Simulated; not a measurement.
The band gap in a series of structures.

Cell A: BeS (zinc blende, F-43m), 2 atoms in the cell, k-point mesh 12×12×12 on the run's own vectors.
```
BeS
1.0
    0.00000     2.43803     2.43803
    2.43803     0.00000     2.43803
    2.43803     2.43803     0.00000
Be S
1 1
Direct
  0.00000   0.00000   0.00000
  0.25000   0.25000   0.25000
```

Cell B: BeS (wurtzite, P6₃mc), 4 atoms in the cell; this is a structure built by hand that this text hasn't matched to a measured one, k-point mesh 12×12×6 on the run's own vectors.
```
CELL_PARAMETERS angstrom
      3.43934     0.00000     0.00000
     -1.71967     2.97855     0.00000
      0.00000     0.00000     5.66718
ATOMIC_POSITIONS crystal
  Be 0.33333 0.66667 0.99956
  S  0.66667 0.33333 0.12544
  Be 0.66667 0.33333 0.49956
  S  0.33333 0.66667 0.62544
```

Cell C: BeS (P6₃/mmc), 4 atoms in the cell; this is a structure built by hand that this text hasn't matched to a measured one, k-point mesh 12×12×8 on the run's own vectors.
```yaml
crystal:
  lattice:
    - [3.46026, 0.00000, 0.00000]
    - [-1.73013, 2.99667, 0.00000]
    - [0.00000, 0.00000, 7.71565]
  atoms:
    - { symbol: Be, position: [0.33333, 0.66667, 0.25000] }
    - { symbol: S, position: [0.33333, 0.66667, 0.75000] }
    - { symbol: Be, position: [0.66667, 0.33333, 0.75000] }
    - { symbol: S, position: [0.66667, 0.33333, 0.25000] }
```

Cell D: BeS (rock salt, Fm-3m), 2 atoms in the cell; this is a structure built by hand that this text hasn't matched to a measured one, k-point mesh 14×14×14 on the run's own vectors.
```xyz
2
Lattice="0.0000 2.3145 2.3145 2.3145 0.0000 2.3145 2.3145 2.3145 0.0000" Properties=species:S:1:pos:R:3 pbc="T T T"
Be     0.0000     0.0000     0.0000
S      2.3145     2.3145     2.3145
```

Plane-wave PAW calculations with the program, its default PAW set, cutoff 420 eV, 500 eV for r2SCAN. The structures are at rest with PBE; other levels are single points on them. Neutral cells; Fermi-Dirac smearing of at most 0.05 eV in the solids, energies taken to zero width. The lattices are those relaxed with PBE, so at other levels the solids can be strained, which adds to the spread. A dispersion term ran beside these levels; it doesn't touch the electrons. Gaps are highest filled to lowest empty Kohn-Sham level on the run's k-point mesh, states of defects and surfaces included; edges off the mesh make the true gap smaller, and under 0.08 eV counts as none.

Task: What does r2SCAN give for the band gap of each cell (eV)?

Result: 
```
system           r2SCAN
------  ---------------
A       3.60 (indirect)
B       4.11 (indirect)
C       4.60 (indirect)
D       1.33 (indirect)
```

With r2SCAN the value is lowest for D and highest for C.

Task: How do the other levels compare?

Result: 
```
cell              PBE
----  ---------------
A     3.15 (indirect)
B     3.71 (indirect)
C     4.10 (indirect)
D     0.97 (indirect)
```

With PBE the value is lowest for D and highest for C.
